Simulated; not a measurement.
# rock-salt HfN (0 0 1) on Hf3N4 (0 0 1) (film strained to the substrate, started from cuts of the bulks and a machine-learned relaxation; slabs Hf23N32 and Hf16N16, which can lie off the formulas)

A periodic stack without vacuum, rock-salt HfN (0 0 1) on Hf3N4 (0 0 1) (film strained to the substrate, started from cuts of the bulks and a machine-learned relaxation; slabs Hf23N32 and Hf16N16, which can lie off the formulas): substrate slab Hf23N32, film Hf16N16, surface cells [[0, 1], [-1, 0]] and [[2, 0], [2, 2]], film strained by +4.7 and +4.7 %, outermost planes N/N and HfN/HfN as cut, which need not be the usual terminations and can put a slab off its formula.

The start was prepared with a machine-learned potential, and the result is one local minimum, with the in-plane cell held and forces under 0.04 eV/Å; either slab can end far from its bulk form. Here the inside of the Hf3N4 slab is spinel-like, with Hf bonded to four or six N, unlike cubic Th3P4-type Hf3N4, where Hf has eight N neighbours.

All values below come from PBE (plane waves to 420 eV, PAW). No spin–orbit coupling; the runs are not spin-polarised; PBE gaps are too small against experiment. Its k-point mesh 4×4×1, Fermi–Dirac width 0.05 eV.

```
Item                                                                                       Result
--------------------------------------------------------------------------------  ---------------
interface area                                                                            45.4 Å²
period                                                                                    26.03 Å
heights between the nearest atoms of the two slabs at the two interfaces          2.04 and 2.04 Å
Hf–Hf contacts across the interfaces within 1.22 times the sum of covalent radii  24, mean 3.49 Å
Hf–N contacts across the interfaces within 1.22 times the sum of covalent radii   12, mean 2.16 Å
```

```yaml
crystal:
  lattice:
    - [6.73323, 0.00071, 0.07618]
    - [0.00007, 6.73319, -0.22204]
    - [3.06860, -2.50760, 26.16532]
  atoms:
    - { symbol: Hf, position: [0.20723, 0.21651, 0.10783] }
    - { symbol: Hf, position: [0.50033, 0.92080, 0.02965] }
    - { symbol: Hf, position: [0.20678, 0.70296, 0.10779] }
    - { symbol: Hf, position: [0.41556, 0.50235, 0.19149] }
    - { symbol: Hf, position: [0.72682, 0.44015, 0.06818] }
    - { symbol: N, position: [0.40121, 0.04199, 0.27159] }
    - { symbol: N, position: [0.16531, 0.72772, 0.19144] }
    - { symbol: N, position: [0.42938, 0.45989, 0.10748] }
    - { symbol: N, position: [0.74795, 0.68775, 0.02589] }
    - { symbol: N, position: [0.84853, 0.54363, 0.27463] }
    - { symbol: N, position: [0.24831, 0.12571, 0.02544] }
    - { symbol: N, position: [0.97470, 0.96133, 0.11051] }
    - { symbol: N, position: [0.24816, 0.71182, 0.02544] }
    - { symbol: Hf, position: [0.62498, 0.79237, 0.27358] }
    - { symbol: Hf, position: [0.91478, 0.50122, 0.19150] }
    - { symbol: Hf, position: [0.62313, 0.29318, 0.27358] }
    - { symbol: Hf, position: [0.99192, 0.92095, 0.02963] }
    - { symbol: Hf, position: [0.14508, 0.02181, 0.23156] }
    - { symbol: Hf, position: [0.68471, 0.98230, 0.15244] }
    - { symbol: N, position: [0.98497, 0.45981, 0.10748] }
    - { symbol: N, position: [0.74805, 0.15034, 0.02588] }
    - { symbol: N, position: [0.84887, 0.04179, 0.27158] }
    - { symbol: N, position: [0.16501, 0.27584, 0.19147] }
    - { symbol: N, position: [0.43669, 0.96157, 0.11051] }
    - { symbol: N, position: [0.66570, 0.72226, 0.19031] }
    - { symbol: N, position: [0.39858, 0.54322, 0.27463] }
    - { symbol: N, position: [0.66574, 0.28017, 0.19030] }
    - { symbol: Hf, position: [0.04321, 0.37430, 0.43719] }
    - { symbol: Hf, position: [0.33286, 0.08252, 0.35511] }
    - { symbol: Hf, position: [0.04116, 0.87504, 0.43719] }
    - { symbol: Hf, position: [0.24390, 0.66727, 0.52084] }
    - { symbol: Hf, position: [0.56230, 0.60459, 0.39706] }
    - { symbol: Hf, position: [0.10370, 0.56324, 0.31436] }
    - { symbol: N, position: [0.22810, 0.20754, 0.60279] }
    - { symbol: N, position: [0.00028, 0.88890, 0.52119] }
    - { symbol: N, position: [0.26821, 0.62453, 0.43719] }
    - { symbol: N, position: [0.58207, 0.86085, 0.35708] }
    - { symbol: N, position: [0.66619, 0.70790, 0.60325] }
    - { symbol: N, position: [0.08365, 0.30809, 0.35406] }
    - { symbol: N, position: [0.82054, 0.12508, 0.43838] }
    - { symbol: N, position: [0.08394, 0.85811, 0.35405] }
    - { symbol: Hf, position: [0.46153, 0.95985, 0.59905] }
    - { symbol: Hf, position: [0.75730, 0.66583, 0.52091] }
    - { symbol: Hf, position: [0.46096, 0.45146, 0.59906] }
    - { symbol: Hf, position: [0.83368, 0.08473, 0.35510] }
    - { symbol: Hf, position: [0.98057, 0.18634, 0.56047] }
    - { symbol: Hf, position: [0.52267, 0.14426, 0.47628] }
    - { symbol: N, position: [0.81618, 0.62489, 0.43723] }
    - { symbol: N, position: [0.58255, 0.30836, 0.35706] }
    - { symbol: N, position: [0.69073, 0.20755, 0.60278] }
    - { symbol: N, position: [0.00012, 0.44453, 0.52120] }
    - { symbol: N, position: [0.26269, 0.12548, 0.43838] }
    - { symbol: N, position: [0.50140, 0.89621, 0.51819] }
    - { symbol: N, position: [0.25218, 0.70765, 0.60324] }
    - { symbol: N, position: [0.50184, 0.43425, 0.51818] }
    - { symbol: Hf, position: [0.87423, 0.04172, 0.77332] }
    - { symbol: Hf, position: [0.37517, 0.04060, 0.77127] }
    - { symbol: Hf, position: [0.87429, 0.54364, 0.77332] }
    - { symbol: Hf, position: [0.37520, 0.54306, 0.77126] }
    - { symbol: Hf, position: [0.68516, 0.24805, 0.68426] }
    - { symbol: Hf, position: [0.15224, 0.24827, 0.68426] }
    - { symbol: Hf, position: [0.68592, 0.74676, 0.68164] }
    - { symbol: Hf, position: [0.15406, 0.74708, 0.68163] }
    - { symbol: Hf, position: [0.78856, 0.14481, 0.94442] }
    - { symbol: Hf, position: [0.28734, 0.14549, 0.94705] }
    - { symbol: Hf, position: [0.78877, 0.61186, 0.94442] }
    - { symbol: Hf, position: [0.28749, 0.61361, 0.94706] }
    - { symbol: Hf, position: [0.58226, 0.33385, 0.85536] }
    - { symbol: Hf, position: [0.08401, 0.33390, 0.85536] }
    - { symbol: Hf, position: [0.58111, 0.83473, 0.85742] }
    - { symbol: Hf, position: [0.08341, 0.83471, 0.85744] }
    - { symbol: N, position: [0.62398, 0.29075, 0.76918] }
    - { symbol: N, position: [0.12861, 0.29068, 0.76918] }
    - { symbol: N, position: [0.62468, 0.79085, 0.76954] }
    - { symbol: N, position: [0.12755, 0.79098, 0.76954] }
    - { symbol: N, position: [0.91737, 0.99649, 0.68688] }
    - { symbol: N, position: [0.41773, 0.00199, 0.68620] }
    - { symbol: N, position: [0.91738, 0.50266, 0.68690] }
    - { symbol: N, position: [0.41780, 0.49651, 0.68619] }
    - { symbol: N, position: [0.53695, 0.37693, 0.94180] }
    - { symbol: N, position: [0.04313, 0.37696, 0.94180] }
    - { symbol: N, position: [0.54242, 0.87738, 0.94248] }
    - { symbol: N, position: [0.03697, 0.87736, 0.94249] }
    - { symbol: N, position: [0.83115, 0.08358, 0.85951] }
    - { symbol: N, position: [0.33131, 0.08426, 0.85914] }
    - { symbol: N, position: [0.83116, 0.58820, 0.85951] }
    - { symbol: N, position: [0.33137, 0.58708, 0.85915] }
```
